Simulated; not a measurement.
Base system: TiS2 in the CdI2 type structure (space group P-3m1, No. 164; layered, stacked along the Cartesian z axis).

```yaml
crystal:
  lattice:
    - [3.40998, 0.00000, 0.00000]
    - [-1.70499, 2.95313, 0.00000]
    - [0.00000, 0.00000, 5.74070]
  atoms:
    - { symbol: Ti, position: [0.00000, 0.00000, 0.00000] }
    - { symbol: S, position: [0.33333, 0.66667, 0.24491] }
    - { symbol: S, position: [0.66667, 0.33333, 0.75509] }
```

Cartesian axes are those of the cell as printed.

Calculations: r2SCAN+rVV10, without spin-orbit coupling.

Strains are applied to the cell and any free atomic positions relax; under biaxial strain the out-of-plane vector relaxes too.

One change was made to it. Results:

| quantity | base | after |
|---|---|---|
| pressure (mean of the normal stresses, compression positive) | 0.0 GPa | 6.4 GPa |
| volume per atom | 19.27 Å³ | 17.91 Å³ |
| band gap | 0.13 eV | zero |

Name the change that was made.
A. biaxial strain −4.68 %, plane normal [001], relaxed out of plane
B. isotropic strain −2.63 %
C. biaxial strain +1.72 %, plane normal [001], relaxed out of plane
D. biaxial strain +0.23 %, plane normal [001], relaxed out of plane

A, biaxial strain −4.68 %, plane normal [001], relaxed out of plane. For comparison, the pressure in the other runs: isotropic strain −2.63 % gives 4.7 GPa; biaxial strain +1.72 %, plane normal [001], relaxed out of plane gives -1.97 GPa; biaxial strain +0.23 %, plane normal [001], relaxed out of plane gives -0.28 GPa.

Whether these cells are dynamically stable was not tested. All final runs are without spin polarisation. The zero or small gap of TiS2 can change with the level of theory.
